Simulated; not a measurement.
Consider Bi$_{2}$Te$_{3}$ in the Bi2Te3 type structure (space group R-3m, No. 166; a = 4.387 Å, c = 30.290 Å (hexagonal axes)).

Method: plane-wave PAW DFT at the PBE-D3(BJ) level (unnamed code 420 eV), no spin-orbit coupling, earlier PAW set.

One change was made to it. Results:

| quantity | base | after |
|---|---|---|
| lattice parameter a | 4.387 Å | 2.902 Å |
| band gap | 0.27 eV | zero |
| c/a ratio | 6.904 | 12.074 |

Which of these changes matches the shifts?
(A) pressure 100 GPa
(B) pressure 15 GPa
(C) pressure −1 GPa

A, pressure 100 GPa. For comparison, the lattice parameter a in the other runs: pressure −1 GPa gives 4.420 Å; pressure 15 GPa gives 3.979 Å.

A case with no gap was solved on a k-mesh chosen for an insulator, which is coarse for it. From pressure 100 GPa on, the axis ratios lie over 15 % from the base's, so the cell there is far from its starting form. With Bi and Te present, leaving out spin-orbit coupling can change the band edges. Load acts through the strain it causes; cell and atoms are relaxed under it. Whether these cells are dynamically stable was not tested. Competing high-pressure phases were not computed. The final runs are not spin-polarised.
